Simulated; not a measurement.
## NbN, response to strain and stress

Base system: NbN in the rock salt structure (space group Fm-3m, No. 225; a = 4.412 Å; relaxed with 0.1 eV smearing). Axes: x, y, z lie along the cube axes.

Atoms relax in every strained cell; under biaxial strain the out-of-plane vector relaxes, under stress the whole cell.

All numbers come from DFT with r2SCAN, PAW potentials and a 500 eV plane-wave cutoff, scalar-relativistic without spin-orbit coupling.

Task: Which space group does the crystal have under each of these loads?
(A) uniaxial strain ε_yy = +1.13 %
(B) 2 GPa uniaxial tension along x
(C) isotropic strain −1.90 %
(D) uniaxial strain ε_xx = −2.21 %
(E) uniaxial strain ε_zz = −0.47 %

Result: isotropic strain −1.90 %: Fm-3m (No. 225); uniaxial strain ε_zz = −0.47 %: I4/mmm (No. 139); uniaxial strain ε_yy = +1.13 %: I4/mmm (No. 139); uniaxial strain ε_xx = −2.21 %: I4/mmm (No. 139); 2 GPa uniaxial tension along x: I4/mmm (No. 139)

Only the symmetry that the load breaks is released, and stability is untested.
